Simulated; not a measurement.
We consider CrCuSe₂ (model structure, from the alpha NaFeO2 type, R-3m, No. 166), described by LDA (PAW).

Numerical settings: plane-wave cutoff 520 eV, 18×18×18 k mesh, Fermi–Dirac smearing 0.05 eV, spin-polarised with parallel moments, scalar-relativistic PAW data made under PBE.

Cell (relaxed with PBEsol):

```xyz
4
Lattice="1.8089 1.0444 5.9485 -1.8089 1.0444 5.9485 0.0000 -2.0887 5.9485" Properties=species:S:1:pos:R:3 pbc="T T T"
Cr     0.0000     0.0000     0.0000
Cu     0.0000     0.0000     8.9228
Se     0.0000     0.0000     4.4961
Se     0.0000     0.0000    13.3495
```
Starting moments (μB, in the order of the record's atoms Cr Cu Se Se): 3.0 0.0 0.0 0.0.

Task: Predict the magnetic moment (largest site, within a sphere).

Result: 
magnetic moment (largest site, within a sphere): 2.89 μB

The run finds no gap.

Note: the magnetic order was assumed, not searched for or taken from measurement; the cell keeps the symmetry of its start, so it can be a saddle point; cell and atoms aren't relaxed at this level (largest force 0.05 eV/Å, pressure -3.5 GPa).

Moments are spin moments.

Computed values are for the static lattice.

A model structure was made by putting elements into a prototype or built by hand; it is no filed structure, need not be a known phase, and can be a saddle point held by its symmetry.

The program is a quantum-chemistry and plane-wave code.
